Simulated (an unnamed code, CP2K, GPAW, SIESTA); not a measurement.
## One structure in several programs: SrC2 (R-3m, 3 atoms in the cell)

Band-structure calculation.

```yaml
crystal:
  lattice:
    - [2.51733, 1.45338, 2.30666]
    - [-2.51733, 1.45338, 2.30666]
    - [0.00000, -2.90676, 2.30666]
  atoms:
    - { symbol: Sr, position: [0.00000, 0.00000, 0.00000] }
    - { symbol: C, position: [0.59155, 0.59155, 0.59155] }
    - { symbol: C, position: [0.40845, 0.40845, 0.40845] }
```

Shared settings, as the unnamed code writes them: kpoints.mp_grid.grid = 9 9 9; scf.occupations.method = fixed. Potentials and cutoffs stand in the table.

```json
[
 {"code": "SIESTA", "model": "LDA PW92, numerical atomic orbitals TZP, PseudoDojo LDA standard norm-conserving potentials (rewritten from UPF to PSML)", "gap along the path (eV)": "2.54", "smallest direct gap (eV)": "3.32", "cutoff": "grid 400 Ry"},
 {"code": "unnamed code", "model": "LDA (PW92), PAW files made with PBE", "gap along the path (eV)": "1.64", "smallest direct gap (eV)": "2.44", "cutoff": "420 eV"},
 {"code": "CP2K", "model": "LDA (Pade form), GPW, DZVP-MOLOPT-SR-GTH basis, GTH-PADE potentials (GTH_POTENTIALS)", "gap along the path (eV)": "1.20", "smallest direct gap (eV)": "2.42", "cutoff": "grid 500 Ry"},
 {"code": "GPAW", "model": "LDA (Perdew-Wang 92), GPAW PAW datasets LDA (gpaw-data 1.0.1)", "gap along the path (eV)": "1.67", "smallest direct gap (eV)": "2.47", "cutoff": "950 eV"}
]
```

The spread over the programs that give each value: gap along the path within 1.34 eV; smallest direct gap within 0.90 eV.

SIESTA and CP2K use small atom-centred bases, whose incompleteness enters pressures, forces and empty levels differently from a plane-wave cutoff.

In the gap along the path, CP2K and SIESTA stand apart from the plane-wave programs.

The starting cell comes from a database of computed structures (which also holds hypothetical and non-ambient phases and stackings), without a prior relaxation at this level.

Left out of this page: Quantum ESPRESSO and FLEUR (not drawn, or without a comparable value).

Keys are those of the unnamed code.
